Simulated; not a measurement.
We look at the strain energy of Zn, cell A over cell B. The value is E(A) − E(B), in meV per atom.

A: Zn (hcp, P6₃/mmc), 2 atoms in the cell, strained: lattice held at the given values, k-point mesh 19×19×10 on the run's own vectors.
```xyz
2
Lattice="2.7813 0.0000 0.0000 -1.3907 2.4087 0.0000 0.0000 0.0000 4.5419" Properties=species:S:1:pos:R:3 pbc="T T T"
Zn     0.0000     0.0000     0.0000
Zn     0.0000     1.6058     2.2709
```

B: Zn (hcp, P6₃/mmc), 2 atoms in the cell, k-point mesh 30×30×12 on the run's own vectors.
```
Zn
1.0
    2.64719     0.00000     0.00000
   -1.32359     2.29253     0.00000
    0.00000     0.00000     5.02150
Zn
2
Cartesian
  0.00000   1.52835   3.76613
  1.32359   0.76418   1.25538
```

Computed with an electronic-structure code (plane waves, PAW), the program's default PAW set, cutoff 420 eV, 500 eV for r2SCAN. The structures are at rest with PBE, within the held lattices; other levels are single points on them. Neutral cells; Fermi-Dirac smearing of at most 0.10 eV in the solids, energies taken to zero width. The lattices are those relaxed with PBE or held as stated, so at other levels the solids can be strained, which adds to the spread. A dispersion term (D3(BJ), or D4 for r2SCAN) was computed beside these levels and is taken off wherever the name lacks it. Static lattices, no vibrational contributions.

Give the value at the level PBE.

18 meV/atom for A less B, so Zn (hcp, P6₃/mmc) (B) lies lower.

What do the other levels give, and how wide is the spread?


```
Functional  value (meV/atom)  less PBE
----------  ----------------  --------
r2SCAN                    25         7
```

The levels span 7 meV/atom, from PBE (18) to r2SCAN (25).

The program is a first-principles code.
